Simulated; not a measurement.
This concerns the strain energy of BeO, cell A over cell B. The value is E(A) − E(B), in meV per atom.

A: BeO (wurtzite, P6₃mc), 4 atoms in the cell, strained: lattice held at the given values, k-point mesh 12×12×7 on the run's own vectors.
```yaml
crystal:
  lattice:
    - [2.77511, 0.00000, 0.00000]
    - [-1.38755, 2.40331, 0.00000]
    - [0.00000, 0.00000, 4.31038]
  atoms:
    - { symbol: Be, position: [0.33333, 0.66667, 0.99783] }
    - { symbol: Be, position: [0.66667, 0.33333, 0.49783] }
    - { symbol: O, position: [0.33333, 0.66667, 0.37967] }
    - { symbol: O, position: [0.66667, 0.33333, 0.87967] }
```

B: BeO (wurtzite, P6₃mc), 4 atoms in the cell, strained: lattice held at the given values, k-point mesh 13×13×7 on the run's own vectors.
```xyz
4
Lattice="2.6943 0.0000 0.0000 -1.3471 2.3333 0.0000 0.0000 0.0000 4.3760" Properties=species:S:1:pos:R:3 pbc="T T T"
Be     0.0000     1.5555    -0.0005
Be     1.3471     0.7778     2.1875
O      0.0000     1.5555     1.6524
O      1.3471     0.7778     3.8404
```

Computed with an electronic-structure code (plane waves, PAW), the program's default PAW set, cutoff 420 eV, 500 eV for r2SCAN. The structures are at rest with PBE, within the held lattices; other levels are single points on them. HSE06 runs on coarser k-point meshes, mended by the PBE difference between the two meshes. Neutral cells; Fermi-Dirac smearing of at most 0.05 eV in the solids, energies taken to zero width. The lattices are those relaxed with PBE or held as stated, so at other levels the solids can be strained, which adds to the spread. A dispersion term (D3(BJ), or D4 for r2SCAN) was computed beside these levels and is taken off wherever the name lacks it. Nuclei at rest; no vibrational terms.

Question: Estimate the value that PBE returns for this input.

Answer: 11 meV/atom for A less B, so BeO (wurtzite, P6₃mc) (B) lies lower.

Question: How does the value move with the functional?

Answer: 
```json
[
 {"Method": "r2SCAN", "value (meV/atom)": "22", "less PBE": "11"},
 {"Method": "HSE06", "value (meV/atom)": "24", "less PBE": "13"}
]
```

The levels span 13 meV/atom, from PBE (11) to HSE06 (24).

The program is a code for electronic structure.
